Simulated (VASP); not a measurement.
**IrO2: transverse stress against strain**

IrO2 (rutile, P4_2/mnm, 10.608 Å³/atom and stress up to 0.16 GPa in the relaxed cell, c along z) under an equal strain ε along x and y, with z held. PBEsol in VASP (plane waves, PAW), 600 eV, 10×10×14 Γ-centred mesh, Methfessel-Paxton smearing 0.10 eV; ions are relaxed, or left where forces stay under 0.02 eV/Å, within the symmetry of each cell. Stress is positive for a compressed cell.

Here s stands for strain and y for stress zz.

| strain (%) | stress zz (GPa) |
|---|---|
| -3.00 | ? |
| -1.50 | 7.27 |
| -1.00 | 4.76 |
| -0.50 | 2.37 |
| 0.00 | -0.06 |
| 1.00 | -4.08 |
| 1.50 | -5.99 |

Q: Fit y against s with a straight line, and predict the withheld value at s = -3.00.

A: Means: s -0.083333, y 0.712. About the means, the sum of products is -29.559 and the sum of squares of s is 6.7083; the slope is their ratio. Least squares gives y = 0.344 - 4.4063·s. Residuals (row less fit): 0.317, 0.010, -0.177, -0.404, -0.018, 0.275; standard error 0.305 (degrees of freedom: 4). The slope gives the elastic constant 2C13 = about 440 GPa. At the withheld row, y = 0.344 - 4.4063 × (-3.0) = 13.563 GPa. The calculation gives 15.62 GPa, 2.057 GPa above the prediction (9.5 % of the range of y in the table). The row lies outside the fitted rows, so this is an extrapolation. From the scatter of the fitted rows alone, a prediction at this place has a standard error of 0.475 GPa, so the miss is 4.3 times that.

A polynomial of degree 2 through the 11 other runs of the series gives 15.57 there, so most of the miss is curvature that the fit leaves out. In a metal these values are sensitive to mesh and smearing; energies are taken to zero smearing, stresses follow the free energy. The runs aren't spin-polarised. Spin-orbit coupling is left out, which can shift these values for the heavy elements here. Rows are the converged runs of the series near zero and its far end, less any whose ions stayed unrelaxed beside relaxed ones; series whose fitted rows scatter by over a few per cent of the range, as at a crossing or softening among them, aren't shown in this form. Most that stay on the fit to the last digits aren't either.
